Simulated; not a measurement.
A run: PbS with a change (uniaxial stress, 2 GPa compression along z); Kohn–Sham DFT with the r2SCAN+rVV10 functional, run with PAW and 500 eV plane waves, no spin-orbit coupling, earlier PAW set.

Input:

Input:
```yaml
crystal:
  lattice:
    - [2.0646375293, -5.8677867308, 0]
    - [2.0646375293, 5.8677867308, 0]
    - [0, 0, 4.2604928979]
  atoms:
    - { symbol: Pb, position: [0.8723704002, 0.1276295998, 0.75] }
    - { symbol: Pb, position: [0.1276295998, 0.8723704002, 0.25] }
    - { symbol: S, position: [0.6437345066, 0.3562654934, 0.75] }
    - { symbol: S, position: [0.3562654934, 0.6437345066, 0.25] }
basis: { ecutwfc: 500, ecutrho_ratio: 4, xc_grid: 4, fft_grid_basis: typed }
kpoints: { mp_grid: { grid: [9, 9, 8] } }
hamiltonian:
  xc: r2scan
  dispersion: rvv10
  pseudopotentials: { paw: { folder: ./paw }, kind: paw }
scf: { occupations: { method: fermi_dirac, width: 0.05 } }
relax: { f_tol: 0.005, max_steps: 50, cell: { stress_tol: 0.01, sigma_target: [0, 0, 2, 0, 0, 0] } }
output: { forces: true, stress: true }
checkpoint: { write: state.ck, write_every: 1000 }
```

Output (explanatory and most iteration lines left out):

```
Relaxation: its limit of steps is 50 (relax.max_steps)
Pseudopotential: Pb, paw, valence charge 14
Pseudopotential: S, paw, valence charge 6
Crystal: 4 atoms, lattice volume = 103.230 Å³
Basis set: ecut = 500 eV, 2629 PW (Γ), exchange–correlation on 192×192×128 points (64 copies of the dense FFT grid, shifted against one another)
Bands: 24, of which v1, the nominal top of the filled ones, is band 20 counted from 1 (19 counted from 0)
Symmetry: 8 space group operations
Space group: Cmcm (ITA 63), of the structure as read, at distance tolerance 4.7e-5 Å
k-points: 125 of 648
Functional: x = r2scan, c = r2scan + rvv10(b = 11.95, C = 0.0093); τ floored in thin density (d = 2e-4 eV/Å³)
SCF iter   1: F=—  HF=-25652.724437 eV  |F-HF|=—  |Δ(HF+E_count)|=         —  Δρ=3.10e-2  dr2=1.97e0  dr2_τ=4.89e-2  ethr=3.10e-3  ⟨swp⟩=7.6  Hψ=16236  notcnv=0
SCF iter   2: F=—  HF=-25652.358145 eV  |F-HF|=—  |Δ(HF+E_count)|=   3.66e-1  Δρ=1.45e-2  dr2=2.71e-1  dr2_τ=1.54e-2  ethr=3.10e-3  ⟨swp⟩=3.0  Hψ=5529  notcnv=0
SCF 1 converged in 7 iterations: F = -25652.383881 eV  dr2 = 2.59e-8
relax step   1: F+E_penalty+E_count = -25652.38388140 eV  Δ(F+E_penalty+E_count) = +0.000e0 eV  max|allowed force component| = 6.323e-4 eV/Å  Δτ_max = 0.0000 Å  P = -0.001 GPa  Ω = 103.230 Å³  (7 SCF iters, dr2 threshold 1.00e-7 eV, accepted)
[... steps on the carried basis left out ...]
relax step   8: F+E_penalty+E_count = -25652.36302826 eV  Δ(F+E_penalty+E_count) = +3.595e-5 eV  max|allowed force component| = 9.261e-5 eV/Å  Δτ_max = 0.0000 Å  P = +0.666 GPa  Ω = 102.468 Å³  stress off target by 3.26e-3 GPa  SCF on the basis re-selected at this cell (its energy is not comparable with the rows above)  (6 SCF iters)
SCF converged after 6 iterations
Free energy (F): -25652.363028 eV
Internal energy: -25652.363028 eV  (E = F + TS)
E sigma→0 (E₀):  -25652.363028 eV
Entropy (-TS):   -0.000000 eV (-0.000 meV/atom)
Fermi energy:    8.611895 eV
--- Forces (eV/Å), atoms counted from 1 ---
  atom   1  Pb     0.00000000    -0.00009261    -0.00000000
  atom   2  Pb    -0.00000000     0.00009261     0.00000000
  atom   3  S     -0.00000000     0.00002130     0.00000000
  atom   4  S      0.00000000    -0.00002130    -0.00000000
--- Stress (GPa, compression-positive) ---
        0.001336      -0.000000       0.000000
       -0.000000       0.001342      -0.000000
        0.000000      -0.000000       1.996736
  P = ⅓ Tr σ = 0.6665 GPa (6.665 kbar)
--- Relaxed structure (7 steps of the walk, 7 accepted, 1 SCFs on fresh bases) ---
  cell:  # Å, volume = 102.4680 Å³
    - [2.101112409920263, -5.9139449121412495, -2.3310035256137815e-33]
    - [2.101112409920263, 5.9139449121412495, -4.2407785873231896e-35]
    - [-2.4488322751292596e-33, 8.308538076331416e-34, 4.123173377446279]
  atoms:
    - { symbol: Pb, position: [0.8724625672390036, 0.12753743276099633, 0.7500000000000001] }
    - { symbol: Pb, position: [0.12753743276099633, 0.8724625672390036, 0.25] }
    - { symbol: S, position: [0.6456544989018178, 0.3543455010981822, 0.7500000000000001] }
    - { symbol: S, position: [0.3543455010981822, 0.6456544989018178, 0.25] }
```

With Pb present, leaving out spin-orbit coupling can change the band edges. Load acts through the strain it causes; cell and atoms are relaxed under it. sigma_target is in GPa, compression positive, in the order xx, yy, zz, yz, xz, xy. Stability under load was not tested beyond the relaxation. The cell was made from PbS (space group Cmcm, No. 63; a cell from a computed database, its experimental status unchecked) by this change: uniaxial stress, 2 GPa compression along z. This is not the structure that PbS has at room temperature and ambient pressure.
